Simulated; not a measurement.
Work function of faces of hcp Mg in PBE and in r2SCAN, in the program (plane waves, PAW). Symmetric slabs relaxed with PBE from ideal cuts in 1x1 cells (the lowest computed cut and spin start of each face; real faces may reconstruct in larger cells); r2SCAN values are single points on them, with the bulk at the same level. No spin-orbit coupling, no U.

```tsv
face	PBE (eV)	r2SCAN (eV)
(0001)	3.71	3.81
(10-10)	3.55	3.61
(10-11)	3.72	3.80
(10-12)	3.65	3.73
(11-20)	3.42	3.46
(11-21)	3.51	3.57
(11-22)	3.55	3.60
(20-21)	3.63	3.70
(21-30)	3.47	?
```

Q: Fit a straight line y = a·x + b by least squares to the 8 complete rows (x: PBE (eV); y: r2SCAN (eV)).

A: the means are x̄ = 3.5925 and ȳ = 3.6600; Σ(x − x̄)² = 0.074950 and Σ(x − x̄)(y − ȳ) = 0.087600, so a = 1.169 and b = ȳ − a·x̄ = -0.539. The largest residual is 0.013.

Q: What does the line predict for the withheld row, (21-30), and what did the calculation give?

A: the line gives 3.52; the calculation gave 3.51, a miss of -0.01, of the size of the fitted rows' scatter and rounding.

The program is a code for electronic structure.
